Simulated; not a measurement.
Consider TeO$_{2}$ (space group P2_12_12_1, No. 19).

```
TeO2
1.0
    4.99641     0.00000     0.00000
    0.00000     4.99926     0.00000
    0.00000     0.00000     7.65343
Te O
4 8
Direct
  0.71536   0.53466   0.37502
  0.78464   0.46534   0.87502
  0.21536   0.96534   0.62498
  0.28464   0.03466   0.12498
  0.50578   0.14576   0.93530
  0.99422   0.85424   0.43530
  0.00578   0.35424   0.06470
  0.49422   0.64576   0.56470
  0.39608   0.25532   0.31476
  0.10392   0.74468   0.81476
  0.89608   0.24468   0.68524
  0.60392   0.75532   0.18524
```

Cartesian axes are those of the cell as printed.

Method: PBE, no spin-orbit coupling, earlier PAW set.

For the base:

| Quantity | Result |
|---|---|
| Smallest direct gap | 2.96 eV |
| Volume per atom | 15.93 Å³ |

Modification: biaxial strain +1.41 %, plane normal [001], relaxed out of plane (Cartesian); in-plane vectors clamped, the third vector and the atoms free.

**Question.** What does the calculation give for the smallest direct gap and volume per atom after the change?

**Answer.** The smallest direct gap falls by 0.05 eV to 2.91 eV; the volume per atom goes up by 0.39 Å³ (15.93 Å³ → 16.32 Å³).

Spin-orbit coupling, missing from the scalar runs, can matter with Te. Stability against distortions was not tested.
